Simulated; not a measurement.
Starting geometry of a relaxation of a model of amorphous Si₂₀P₂O₄₅, as a machine-learned potential (CHGNet) left it. It is a model cell: composition and starting density were chosen by hand, and all elements were melted together.

```
O45P2Si20
1.0
   10.12262     0.00000     0.00000
    0.00000    10.12262     0.00000
    0.00000     0.00000    10.12262
Si P O
20 2 45
Direct
  0.12714   0.38382   0.45152
  0.06142   0.56704   0.24112
  0.41462   0.87752   0.93702
  0.46640   0.15671   0.50489
  0.33256   0.54199   0.10929
  0.33437   0.61306   0.81285
  0.42730   0.26108   0.22250
  0.81918   0.71969   0.30022
  0.17704   0.14541   0.24811
  0.62479   0.06914   0.87507
  0.62882   0.59364   0.10214
  0.98743   0.17450   0.58977
  0.72679   0.02507   0.59197
  0.85146   0.77664   0.53074
  0.97727   0.29952   0.09591
  0.33976   0.36462   0.67444
  0.10906   0.23647   0.84536
  0.20994   0.98738   0.47948
  0.12419   0.77916   0.66485
  0.67026   0.30043   0.05071
  0.66087   0.85576   0.07143
  0.12998   0.94744   0.92113
  0.36177   0.03473   0.50009
  0.97006   0.74707   0.63763
  0.82157   0.26564   0.08493
  0.79428   0.64638   0.45458
  0.16552   0.09823   0.90894
  0.26344   0.89494   0.98917
  0.42424   0.74589   0.84421
  0.04923   0.16734   0.15461
  0.70866   0.97194   0.98250
  0.04576   0.33279   0.95477
  0.47231   0.61911   0.13216
  0.70774   0.07334   0.74274
  0.61923   0.22076   0.92135
  0.12023   0.08802   0.56619
  0.19488   0.83572   0.53128
  0.20339   0.65405   0.72742
  0.99633   0.31850   0.51897
  0.72709   0.85432   0.20502
  0.36006   0.39399   0.16333
  0.71529   0.60463   0.23272
  0.73697   0.86513   0.60346
  0.47733   0.00367   0.85827
  0.00922   0.91022   0.99027
  0.60837   0.08327   0.50154
  0.20735   0.60729   0.18395
  0.23866   0.30580   0.78438
  0.25030   0.40884   0.55004
  0.95706   0.68368   0.21748
  0.16546   0.00487   0.32566
  0.88908   0.84986   0.39060
  0.08803   0.52855   0.39596
  0.98645   0.20210   0.74776
  0.65053   0.45744   0.02102
  0.99961   0.43147   0.18028
  0.45027   0.25788   0.38133
  0.17910   0.27441   0.34521
  0.67855   0.71881   0.00031
  0.32414   0.14397   0.17728
  0.50538   0.87456   0.07640
  0.41320   0.49859   0.72972
  0.57716   0.24528   0.16859
  0.29494   0.54631   0.95304
  0.14130   0.89954   0.77351
  0.44662   0.24991   0.63615
  0.86043   0.09485   0.53788
```

Computed with PBE, scalar-relativistic without spin-orbit coupling (plane waves to 420 eV, PAW). Sampling: the zone centre alone; Fermi-Dirac width 0.02 eV; no spin polarisation. The cell is held.

Cut-offs for bonds: Si-Si 2.60 Å, Si-P 2.55 Å, Si-O 2.04 Å, P-P 2.50 Å, P-O 2.08 Å, O-O 1.58 Å. Two cations that share two anions don't count as bonded, nor two that share one unless they lie closer than Si-Si 2.38 Å, Si-P 2.33 Å, P-P 2.29 Å.

**Question.** What does the relaxation do?

**Answer.** The energy falls by 1 meV/atom in 10 steps, and the largest force component goes from 0.48 to 0.013 eV/Å. The run converged. Stress components of up to 4.0 GPa stay. Mean coordination at one set of cut-offs (metal atoms count anions alone where O, N, F or Cl are present): Si 4.05 to 4.05, P 4.00 to 4.00, O 1.98 to 1.98. A later run seeded with moments lost them.

**Question.** Which 12 atoms move most, and how (Å, apart from the cell's own change and a common shift)?

**Answer.** 
| atom | dx | dy | dz |
|---|---|---|---|
| O39 | 0.09 | 0.06 | 0.19 |
| O34 | -0.03 | 0.16 | -0.07 |
| O31 | 0.06 | -0.02 | -0.14 |
| O54 | -0.01 | -0.13 | 0.08 |
| O44 | 0.03 | -0.08 | -0.11 |
| O45 | 0.06 | -0.09 | 0.08 |
| O35 | -0.10 | -0.05 | 0.06 |
| O43 | 0.07 | 0.10 | 0.03 |
| O40 | 0.07 | 0.05 | -0.09 |
| O26 | -0.08 | 0.08 | -0.02 |
| P21 | 0.06 | 0.02 | -0.09 |
| O67 | 0.03 | 0.10 | -0.03 |
